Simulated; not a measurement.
A computed series for Mg2Sn: response to strain

The reference is Mg2Sn (space group Fm-3m, No. 225; a = 6.818 Å; relaxed with 0.1 eV smearing). Axes: x, y, z lie along the cube axes.

Strains are applied to the cell and any free atomic positions relax; under biaxial strain the out-of-plane vector relaxes too.

All numbers come from PBE (PAW; 420 eV plane waves; no spin-orbit coupling).

Candidates:
(a) biaxial strain +0.79 %, plane normal [001], relaxed out of plane
(b) biaxial strain +2.64 %, plane normal [111], relaxed out of plane
(c) biaxial strain −0.53 %, plane normal [111], relaxed out of plane
(d) biaxial strain +3.52 %, plane normal [111], relaxed out of plane

### Question
Order them by out-of-plane strain, lowest first.

### Answer
(d) biaxial strain +3.52 %, plane normal [111], relaxed out of plane (-1.75 %), (b) biaxial strain +2.64 %, plane normal [111], relaxed out of plane (-1.33 %), (a) biaxial strain +0.79 %, plane normal [001], relaxed out of plane (-0.59 %), (c) biaxial strain −0.53 %, plane normal [111], relaxed out of plane (+0.29 %)

No phonon test of stability was made.
